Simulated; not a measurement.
Effect of Br → Cl on AgBr

Start from AgBr in the rock salt structure (space group Fm-3m, No. 225; a = 5.7848 Å).

It is then changed as follows: Cl takes the place of Br on all its sites; the structure is relaxed again.

Calculations: r2SCAN (plane waves to 500 eV, PAW, no SOC). Γ-centred 10×10×10 mesh, Fermi–Dirac width 0.05 eV.

```json
{
  "volume_per_atom": "21.31 Å³ (base 24.20 Å³)",
  "density": "5.58 g/cm³ (base 6.44 g/cm³)",
  "lattice_parameter_a": "5.545 Å (base 5.785 Å)",
  "space_group": "Fm-3m (No. 225) (base Fm-3m (No. 225))",
  "shortest_interatomic_distance": "2.773 Å (base 2.892 Å)",
  "band_gap": "1.48 eV (base 1.29 eV)",
  "gap_character": "indirect, L → Γ (base indirect, L → Γ)",
  "smallest_direct_gap": "3.57 eV (base 3.20 eV)",
  "width_of_the_top_valence_band": "2.40 eV (base 2.21 eV)",
  "electron_mass": "0.29 mₑ (at Γ) (base 0.22 mₑ (at Γ))"
}
```

Cost of the whole job for the changed cell (relaxation, final SCF and bands): about 23 core-seconds (a rough figure).

Effective masses come from finite differences of ±0.01 Å⁻¹. Whether these cells are dynamically stable was not tested.

The program is a first-principles code.
